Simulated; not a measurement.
Structure of liquid or glassy (it is in mid-quench) Si$_{24}$O$_{47}$H$_{2}$ (periodic cell): The frame is taken from the quench, at a set temperature of 1440 K (mean kinetic temperature of the ramp that ends there 1493 K), run with the CHGNet potential and a short-range wall. O atoms were pushed apart under 1.9 Å during the dynamics, to hinder bonds among them. The volume is set by the preparation, not predicted. It is a model cell: composition and starting density were chosen by hand, and all elements were melted together. Formal charges leave 4 electrons over. The stretch lasted under a few ps.

```xyz
73
Lattice="10.4600 0.0000 0.0000 0.0000 10.4600 0.0000 0.0000 0.0000 10.4600" Properties=species:S:1:pos:R:3 pbc="T T T"
Si     5.3247     4.5280     4.1397
Si     0.4818     8.3817     9.0931
Si     0.4853     4.8027     0.8718
Si     7.1917     7.8922    10.0630
Si     7.8323     2.4356     4.4102
Si     7.0682     7.0715     4.4896
Si     3.1322     3.8456     1.8122
Si     9.1720     2.1662     1.6368
Si     4.1122     3.2131     6.6634
Si     7.0610     9.9482     5.3050
Si     1.9888     1.2129     5.7484
Si     5.5031     5.6104     9.8971
Si     6.0007     6.9013     7.3265
Si     9.2620     7.3784     2.0827
Si     0.1739     9.8532     1.4297
Si     3.0999     6.8027     8.4157
Si     6.7744     2.8391     9.9282
Si     5.2689     0.4854     2.0391
Si     5.5587     0.1796     9.6764
Si     4.4331     0.1966     6.9014
Si     9.6682     0.1330     6.9501
Si     8.9243     3.1663     7.4082
Si     0.5284     5.3979     8.2487
Si     2.6607     0.9520     2.6442
O      4.0045     6.3237     9.8612
O      2.5024     2.5109     6.6457
O      6.7823     8.7230     4.3049
O      9.9656     8.8442     2.4971
O      8.4132     7.7927     0.7236
O      1.9638     1.1848     4.0460
O      4.5035    10.3035     8.5243
O      5.7235     9.8793     6.1314
O      4.0748     4.0132     8.0291
O      0.8606     4.7110     9.8436
O      4.1985     4.0457     5.2767
O      6.5879     9.3801    10.1289
O     10.2385     5.9797     1.8924
O      4.6946     0.7414     0.4906
O      7.6092     3.4972     8.4549
O     10.2295     9.3302     7.9131
O      6.3874     1.5233     9.0868
O      7.1454     1.0469     4.2570
O      8.3122    10.3243     6.0816
O      7.6816     2.5872     0.8140
O      4.3776     7.2724     7.2128
O      5.8374     4.0990    10.1871
O      4.2833     4.2111     2.9369
O      2.7124     2.3242     1.8312
O      2.0159     4.9839     1.5826
O      0.4624     0.7042     6.0917
O     10.4553     6.9066     8.6877
O      8.9107     2.4247     3.1977
O      7.1758     6.8304     6.0820
O      0.4725     8.8814     0.1988
O      6.4769     3.5134     4.1506
O      4.8368     1.7002     6.5330
O      2.1326     7.9117     8.7974
O     10.0596     4.2714     7.6209
O      1.6514    10.4179     1.7653
O      6.0940     5.4141     8.0435
O      6.9864     7.8251     8.3985
O      8.4691     3.2584     5.9080
O      5.7516     6.0420     4.0937
O      1.9907     5.5801     7.6803
O      9.4194     0.6172     1.3049
O      4.3200     0.4609     3.2969
O      6.3454     6.5010     0.4809
O     10.1170     3.4310     1.2448
O      2.9496     0.0332     6.2516
O      9.0916     1.4891     7.8937
O      8.3334     6.9033     3.4105
H      5.0138     4.3961     7.9211
H      7.4792     4.3535     8.2061
```

Computed with PBE, scalar-relativistic without spin-orbit coupling (plane waves to 420 eV, PAW). Sampling: the zone centre alone; Fermi-Dirac width 0.1 eV; no spin polarisation.

**Question.** What static pressure (without the ions' kinetic part) does the frame have on this sampling and cutoff?

**Answer.** -0.62 GPa

**Question.** Give the forces on the atoms.

**Answer.** 
```
atom     Fx     Fy     Fz
----  -----  -----  -----
Si1   -3.47  -0.85  -0.17
Si2    1.85  -0.11  -1.39
Si3    0.01   0.65   4.80
Si4   -0.98  -1.58   1.44
Si5   -1.43   3.76   0.63
Si6   -0.68   0.39  -2.57
Si7    3.18   2.70  -0.72
Si8   -2.14   2.23  -1.19
Si9   -3.84  -3.57  -2.15
Si10  -3.18   2.54  -4.41
Si11  -0.46   0.79  -0.75
Si12  -1.33   1.24  -0.86
Si13   1.84   0.83   0.36
Si14  -0.16  -1.51   0.89
Si15  -1.09   1.57   0.95
Si16   2.92  -3.80  -1.53
Si17   1.96  -0.51   1.00
Si18   4.68  -0.73  -0.78
Si19   1.28  -0.27   0.54
Si20   1.44  -0.54  -0.49
Si21   0.50   1.76   2.27
Si22   0.69  -4.83   0.64
Si23   1.08   0.45   4.33
Si24   0.27  -1.50   1.48
O25   -0.53  -0.19  -2.50
O26   -0.60   0.21  -1.41
O27    0.84  -1.42  -0.45
O28   -0.07  -1.48   0.72
O29    0.26   0.13  -0.87
O30   -0.88   0.78   3.03
O31   -0.67  -0.58  -1.68
O32   -2.52   0.23   2.24
O33    1.27  -0.21   0.33
O34   -0.75   1.10  -4.34
O35    1.24   0.69   1.45
O36   -1.49   2.57   0.60
O37   -1.10   1.55  -1.61
O38   -0.97  -0.25  -0.07
O39    2.26  -4.10   1.15
O40   -0.17   0.87   0.37
O41   -0.60  -1.07   1.03
O42   -1.03  -4.21   2.32
O43    4.30  -0.80   2.45
O44    0.59  -0.27  -0.85
O45   -0.57  -0.60   1.27
O46   -0.39  -1.93   0.75
O47   -1.02  -0.03  -1.79
O48   -0.70  -1.17  -0.23
O49   -1.14  -0.77   0.54
O50   -0.50   0.10  -0.09
O51   -2.44  -1.69  -0.20
O52    0.18   0.61   1.39
O53   -0.76  -0.08   1.02
O54   -0.16  -0.56  -3.23
O55    4.62  -2.69   0.24
O56    1.15   2.76   0.49
O57   -2.33   4.45   1.21
O58   -0.54   0.07  -0.47
O59    1.04   0.63   0.75
O60   -0.11   0.99   1.91
O61   -0.37  -1.40   0.02
O62   -1.17  -1.39  -3.55
O63    1.82   2.98   0.18
O64    2.52   1.64  -0.36
O65    2.30  -1.24  -0.52
O66   -4.86   0.62  -0.90
O67    1.07   2.07  -2.12
O68    0.60  -0.69  -0.35
O69    1.20  -2.18   0.63
O70    1.18   1.02  -1.17
O71   -0.36  -0.14   0.27
H72   -0.42   0.60   0.67
H73   -2.17   5.37  -0.56
```
(forces in eV/Å)
